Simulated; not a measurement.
Results of PBEsol+SOC (plane waves, PAW) for BaBrF (P4/nmm, No. 129, 6 atoms in the cell; start COD 9011174).

Numerical settings: plane-wave cutoff 520 eV, 8×8×6 k mesh (along the axes of the cell as run), Fermi–Dirac smearing 0.01 eV, PAW data made under PBE.

Cell (measured lattice):

```xyz
6
Lattice="4.5080 0.0000 0.0000 0.0000 4.5080 0.0000 0.0000 0.0000 7.4410" Properties=species:S:1:pos:R:3 pbc="T T T"
Ba     2.2540     0.0000     1.4220
Ba     0.0000     2.2540     6.0190
Br     2.2540     0.0000     4.8344
Br     0.0000     2.2540     2.6066
F      0.0000     0.0000     0.0000
F      2.2540     2.2540     0.0000
```

Question: Give the computed band gap.

Answer: 
- band gap: 4.54 eV (direct)

Note: the file's cell can be that of a phase stable at another temperature; cell and atoms aren't relaxed at this level (largest force component 0.07 eV/Å, pressure -1.3 GPa).

Computed values are for the static lattice.

It cost around 7 core-minutes (rough) of CPU time.

The program is an electronic-structure code.
